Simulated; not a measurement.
Pt: tensor shear ε_xy = +2.00 %

Consider Pt in the fcc (Cu type) structure (space group Fm-3m, No. 225; a = 3.9721 Å; relaxed with 0.1 eV smearing). Axes: x, y, z lie along the cube axes.

The change: tensor shear ε_xy = +2.00 % (engineering shear γ = 0.0400); the atoms relax in the strained cell.

All numbers come from PBE/PAW, spin-orbit coupling left out. k-mesh 28×28×28 (Γ-centred); smearing 0.1 eV (Fermi–Dirac).

* **Space group**: Immm (No. 71) (base Fm-3m (No. 225))
* **Shortest interatomic distance**: 2.752 Å (base 2.809 Å)
* **Energy relative to the base (free energy F)**: +5.8 meV/atom
* **Band gap**: zero (base zero)
* **Stress (xx, yy, zz, yz, xz, xy; compression positive)**: (0.8, 0.8, -0.4, 0.0, 0.0, -3.0) GPa

Cost of the whole job for the changed cell (relaxation, final SCF and bands): about 70 core-seconds (a rough figure).

Stability against distortions was not tested. The final runs are not spin-polarised.
